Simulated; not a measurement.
A run: IrO2 with a change (Ir → S); PBE (PAW; 420 eV plane waves; no SOC).

Input:

Input:
```yaml
crystal:
  lattice:
    - [6.5370057864, 0, 0]
    - [0, 6.5370057864, 0]
    - [0, 0, 2.6552828495]
  atoms:
    - { symbol: S, position: [0.5, 0.5, 0.5], spin: 0.5 }
    - { symbol: S, position: [0, 0, 0], spin: 0.5 }
    - { symbol: O, position: [0.8769465283, 0.8769465283, 0.5], spin: 0.5 }
    - { symbol: O, position: [0.3769465283, 0.6230534717, 0], spin: 0.5 }
    - { symbol: O, position: [0.6230534717, 0.3769465283, 0], spin: 0.5 }
    - { symbol: O, position: [0.1230534717, 0.1230534717, 0.5], spin: 0.5 }
basis: { ecutwfc: 420, ecutrho_ratio: 4, xc_grid: 2, fft_grid_basis: typed }
kpoints: { mp_grid: { grid: [7, 7, 17] } }
hamiltonian:
  xc: pbe
  dispersion: none
  pseudopotentials: { kind: paw }
magnetization: { spin_polarized: true }
scf: { occupations: { method: fermi_dirac, width: 0.05 } }
output: { forces: true, stress: true }
checkpoint: { write: state.ck, write_every: 1000 }
```

Output (explanatory and most iteration lines left out):

```
Pseudopotential: S, paw, valence charge 6
Pseudopotential: O, paw, valence charge 6
Crystal: 6 atoms, lattice volume = 113.467 Å³
Basis set: ecut = 420 eV, 2205 PW (Γ), exchange–correlation on 90×90×36 points (8 copies of the dense FFT grid, shifted against one another)
Bands: 26, of which v1, the nominal top of the filled ones, is band 18 counted from 1 (17 counted from 0)
Symmetry: 16 space group operations
Space group: P42/mnm (ITA 136), of the structure as read, at distance tolerance 4.8e-5 Å
k-points: 90 of 833
Functional: x = pbe(κ = 0.804, μ = 0.2195149727645171), c = pbe(β = 0.06672455060314922)
SCF iter   1: F=—  HF=-4065.228868 eV  |F-HF|=—  |Δ(HF+E_count)|=         —  Δρ=5.02e-2 (↑3.13e-2 ↓5.02e-2)  dr2=6.02e0  dr2_m=3.36e-1  M=1.406 μB ∫|m|=1.426 μB  β_m=0.30  ethr=3.10e-3  ⟨swp⟩=6.3  Hψ=22546  notcnv=0
SCF iter   2: F=—  HF=-4064.216128 eV  |F-HF|=—  |Δ(HF+E_count)|=    1.01e0  Δρ=2.77e-2 (↑1.96e-2 ↓2.77e-2)  dr2=1.16e0  dr2_m=2.02e-1  M=1.221 μB ∫|m|=1.241 μB  β_m=0.30  ethr=3.10e-3  ⟨swp⟩=2.2  Hψ=9513  notcnv=0  defer=394
spin-set hold released at iteration 2 (site moments show no strong build)
SCF 1 converged in 12 iterations: F = -4064.147687 eV  dr2 = 5.95e-11
SCF converged after 12 iterations
Magnetization: 0.6229 μB (18.3114 up, 17.6886 down)
Absolute magnetization: 0.6485 μB (∫|ρ↑−ρ↓|, with the PAW one-centre terms)
Free energy (F): -4064.147687 eV
Internal energy: -4064.115887 eV  (E = F + TS)
E sigma→0 (E₀):  -4064.131787 eV
Entropy (-TS):   -0.031800 eV (-5.300 meV/atom)
Fermi energy:    1.589873 eV
--- Forces (eV/Å), atoms counted from 1 ---
  atom   1  S     -0.00000000    -0.00000000    -0.00000000
  atom   2  S      0.00000000    -0.00000000     0.00000000
  atom   3  O      0.00125717     0.00125717    -0.00000000
  atom   4  O      0.00125717    -0.00125717     0.00000000
  atom   5  O     -0.00125717     0.00125717     0.00000000
  atom   6  O     -0.00125717    -0.00125717     0.00000000
--- Stress (GPa, compression-positive) ---
        0.008679       0.000000      -0.000000
        0.000000       0.008679      -0.000000
       -0.000000      -0.000000       0.001319
  P = ⅓ Tr σ = 0.0062 GPa (0.062 kbar)
```

Magnetic state unchecked against other starts. This SO2 crystal is hypothetical: real SO2 forms a molecular, non-magnetic, insulating solid. Here the rutile start has relaxed, in its own symmetry, to chains along c with four O around each S, and it was not tested for stability.
